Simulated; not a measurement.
Step 10 of a relaxation of a melt-quenched model of amorphous Si₄₈N₆₀. It is a model cell: composition and starting density were chosen by hand, and all elements were melted together.

```
N5Si4
1.0
   10.37983     0.14625     0.10300
    0.14625    10.70686     0.05422
    0.10300     0.05422    11.17898
Si N
48 60
Cartesian
  1.92452   4.52301   6.34124
  4.12680   9.18294   6.02365
  7.69644   1.35392   2.75314
  9.36852   7.87063   5.24409
  0.24417   8.10850   2.60483
  9.35803   5.44726   3.38847
 10.20033   1.64772   7.00921
  1.88085   1.58265  11.01458
  5.47801   6.67573   3.70599
  5.54921   6.74561   8.94313
  0.89873   6.42634  11.27050
  7.26685   0.27477   8.04390
  5.59816   0.88573   5.24417
  8.34181   5.60285   9.72222
  7.97323   7.93242   7.82350
  2.70870   7.43315   2.37337
  9.90267   8.19942   9.95644
  7.39235   5.68992   5.85707
  9.59821  10.57784   4.81831
  3.98905   2.09017   1.49183
  8.00103   4.08773   1.03448
  9.94115   3.16202   9.70146
  3.74197  10.03813   0.94427
  9.38423  10.01513   1.17569
  4.20867   3.22473   4.61693
  1.33223   9.44125  10.20576
  2.25390   2.19899   8.26353
  0.28450   9.31117   7.35779
  6.24124   3.03601   6.89151
  5.54579   8.40563   1.49888
  3.12042   4.37002  10.87157
  6.88568   4.00849   3.72846
  6.43020   0.52718   0.17492
  6.72644   9.52716   4.18351
  3.33042  10.24990   8.85737
  4.41299   4.89485   2.31468
  3.98940   4.42517   8.61542
  0.34962   3.46886   1.23612
  5.13467   1.88460   9.59495
  5.32904   8.99038   8.86955
  8.98203   3.76634   7.37631
  2.33416   0.94507   5.36600
  8.20585   7.05973   1.11544
  4.24514   6.10325   6.09169
  5.81986   5.85226  11.04476
 10.19069   2.63596   4.25612
  1.35383   0.65851   2.46006
  1.97493   8.42573   5.14354
  3.00744   2.67592   0.19396
  4.19331   9.43877   7.65996
  9.02141   1.36872   3.87546
  5.98897   5.21186   2.90690
 10.33884   3.97418   3.06721
  6.54460   0.82878   9.57934
  5.81263   6.31937   5.39096
  1.24091   7.66336  10.11042
  5.55800   9.82562   5.40407
  8.40411   9.29433   4.71130
  1.78750   8.27599   3.51309
  2.56283   3.82609   7.83960
  7.40490   3.03851   2.36041
  3.14327   0.58365   2.01802
  5.30353   1.85519   0.29409
  3.93808   1.62305   5.21463
  1.56425   1.51596   6.84793
  3.77438   8.37472   1.37582
  8.61231   5.55058   1.83944
  6.50423   1.32111   6.76674
  5.51716   9.97231   0.78048
  1.33759   4.71391   0.20859
  6.44947   0.54692   3.67468
 10.02279   9.79010  10.72419
  3.84052   6.33747   3.06992
  1.54701   9.85550   8.52773
  9.78140  10.79059   6.62082
  0.40135   9.98545   2.14691
  5.31344   3.25744   8.46000
  2.67910   9.97148   5.48618
  6.92809   9.27903   8.08390
  5.92153   3.20526   5.02053
  7.40817   4.33400   6.99248
  1.29011   1.47101   4.04800
  7.33464   6.65671   8.79910
  8.31604   7.05661   6.34193
  8.13536   4.93225   4.49441
  9.52466   8.46910   8.35219
  9.80575   3.01381   5.95453
  4.31027   5.07387   0.61239
  9.25050   2.29219   8.31831
  6.08226   8.22681   3.17213
  8.99734   8.42047   1.77773
  3.44636   7.59262   5.70174
  3.59734   1.25764   8.88457
  2.54367  10.50391  10.90393
  3.49337   4.60179   5.45772
  4.00599   3.27722   2.82736
  9.88312   7.00144   3.87967
  1.10352   2.19818   9.61339
  9.31230   6.77016  10.77876
  0.47810   8.23335   5.98699
  9.50904   4.67586   8.83609
  9.36927   3.42470   0.19995
  1.20038   7.01715   1.58519
  4.50104   5.87749   7.81292
  7.22711   4.80851  10.85767
  7.90635   0.47417   1.20355
  6.48256   7.18709   0.69736
  0.81635   1.79774   1.25987
```

All values below come from PBE, scalar-relativistic without spin-orbit coupling (plane waves to 420 eV, PAW). Sampling: the zone centre alone; Fermi-Dirac width 0.02 eV; no spin polarisation.

**Question.** Give the forces on the atoms.

**Answer.** 
```
atom     Fx     Fy     Fz
----  -----  -----  -----
Si1   -0.05   0.03   0.01
Si2    0.02   0.03  -0.18
Si3   -0.05   0.01  -0.04
Si4    0.03   0.03   0.04
Si5    0.01   0.03  -0.02
Si6    0.04   0.00   0.00
Si7    0.02  -0.07  -0.07
Si8    0.01   0.01  -0.01
Si9   -0.02   0.05   0.05
Si10   0.07  -0.61   0.20
Si11  -0.06  -0.05   0.06
Si12   0.01  -0.02  -0.02
Si13   0.01  -0.04  -0.02
Si14   0.01   0.01  -0.09
Si15   0.09  -0.07  -0.01
Si16  -0.02   0.04   0.06
Si17  -0.02   0.07  -0.03
Si18  -0.01   0.03   0.05
Si19   0.10   0.00   0.03
Si20  -0.01  -0.05   0.02
Si21   0.00   0.00   0.00
Si22  -0.06   0.02  -0.02
Si23  -0.10   0.06   0.00
Si24   0.05  -0.03  -0.01
Si25   0.00  -0.02  -0.03
Si26   0.12  -0.04  -0.07
Si27  -0.02   0.03   0.00
Si28  -0.06   0.01   0.00
Si29   0.00   0.12   0.03
Si30  -0.02   0.03   0.02
Si31   0.01   0.03   0.01
Si32  -0.01   0.02   0.04
Si33   0.01   0.01   0.06
Si34   0.00   0.02  -0.02
Si35  -0.06   0.03  -0.13
Si36   0.03  -0.04   0.01
Si37   0.05   0.00  -0.04
Si38  -0.01   0.01   0.03
Si39   0.00  -0.01   0.00
Si40   0.15   0.40  -0.07
Si41  -0.04   0.01   0.02
Si42   0.01   0.00  -0.05
Si43   0.00   0.00   0.00
Si44   0.01   0.01   0.02
Si45  -0.07   0.10  -0.20
Si46   0.05   0.02   0.02
Si47   0.03  -0.01   0.01
Si48  -0.04   0.02   0.06
N49    0.00   0.00   0.01
N50   -0.10   0.11   0.25
N51    0.01   0.07  -0.01
N52    0.02  -0.01  -0.04
N53   -0.01   0.02  -0.02
N54    0.03  -0.02  -0.04
N55    0.00  -0.04  -0.02
N56    0.01   0.05   0.00
N57    0.03   0.01  -0.01
N58   -0.03   0.00  -0.01
N59   -0.03  -0.02  -0.05
N60    0.00  -0.06   0.00
N61    0.00  -0.01  -0.02
N62    0.07   0.03   0.01
N63   -0.05   0.08   0.01
N64   -0.02   0.01   0.03
N65   -0.03  -0.02   0.05
N66    0.01  -0.05   0.00
N67    0.00   0.01  -0.01
N68   -0.02  -0.04   0.00
N69    0.03  -0.03  -0.07
N70   -0.01   0.02  -0.05
N71    0.00   0.00   0.00
N72    0.00   0.03   0.02
N73    0.01  -0.02   0.00
N74    0.02  -0.01   0.02
N75   -0.10  -0.03   0.08
N76   -0.09  -0.06   0.02
N77   -0.02   0.01   0.00
N78    0.04  -0.01   0.02
N79   -0.05   0.08   0.02
N80    0.03  -0.01  -0.01
N81   -0.02  -0.02  -0.01
N82   -0.02   0.01   0.01
N83    0.01  -0.04   0.09
N84    0.02   0.03   0.00
N85    0.01  -0.01  -0.02
N86   -0.03  -0.09   0.01
N87   -0.02  -0.03  -0.02
N88   -0.02  -0.03  -0.03
N89    0.05   0.02   0.03
N90   -0.01  -0.01   0.00
N91   -0.01  -0.02  -0.03
N92    0.00  -0.02  -0.02
N93   -0.02   0.01   0.00
N94    0.00  -0.01   0.07
N95    0.02  -0.03   0.00
N96   -0.02   0.02   0.00
N97   -0.02  -0.01  -0.01
N98    0.02   0.00   0.03
N99    0.02  -0.01   0.00
N100   0.05  -0.06   0.00
N101  -0.03   0.03   0.03
N102   0.02  -0.01   0.02
N103   0.02   0.01  -0.01
N104  -0.02  -0.05   0.07
N105   0.00   0.00  -0.03
N106  -0.04   0.01  -0.02
N107   0.06   0.01   0.00
N108   0.00  -0.04  -0.06
```
(forces in eV/Å)
